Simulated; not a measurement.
Here is the system:

```yaml
crystal:
  lattice:
    - [0.00000, 2.91216, 2.91216]
    - [2.91216, 0.00000, 2.91216]
    - [2.91216, 2.91216, 0.00000]
  atoms:
    - { symbol: Cd, position: [0.00000, 0.00000, 0.00000] }
    - { symbol: S, position: [0.25000, 0.25000, 0.25000] }
```

Computed with PBEsol with spin-orbit coupling, rigid bands (plane waves, PAW). Condition of this run: spin-orbit coupling switched on. Geometry: cell and atoms relaxed with PBEsol.

### Question
What conductivity effective mass do dilute electrons have at 300 K?

### Answer
0.127 mₑ.

### Question
Predict the hole conductivity mass (n e² τ/σ) at 300 K, by direction if it differs.

### Answer
0.93 mₑ.

### Question
And the band gap?

### Answer
1.00 eV at this level; semilocal functionals usually fall short of the measured gap.

Rigid bands, one relaxation time for all states, no polarons.

CdS (F-43m) is not the form stable at room temperature and pressure; it is a metastable, high-pressure, high- or low-temperature or hypothetical form.
